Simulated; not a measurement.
PdP2 (C2/c, No. 15, 6 atoms in the cell; start mp-28266), treated with PBEsol (PAW).

Numerical settings: plane-wave cutoff 500 eV, 10×10×8 k mesh (along the axes of the cell as run), Fermi–Dirac smearing 0.05 eV, scalar-relativistic PAW data made under PBE.

Cell (relaxed at this level):

```xyz
6
Lattice="3.3892 -2.9228 -0.0216 3.3892 2.9228 -0.0216 -3.0720 0.0000 4.9844" Properties=species:S:1:pos:R:3 pbc="T T T"
P      0.2574     0.7157     1.6615
P      3.4489    -0.7157     3.2798
P      4.9849     0.7157     0.7876
P     -1.2786    -0.7157     4.1537
Pd     0.1586    -1.4614     2.4814
Pd     1.6946     1.4614    -0.0108
```

**Question.** Predict the band gap.

**Answer.** 
- band gap: 0.32 eV (on the SCF k mesh)

Note: the relaxation could not lower the start's symmetry, so the cell can be a saddle point above a distorted one.

Spin–orbit coupling is not included.

Static lattice: no zero-point or thermal effects.

The result took very roughly 2.7 core-minutes.

A start named mp-… is a Materials Project structure, which need not be a measured phase.
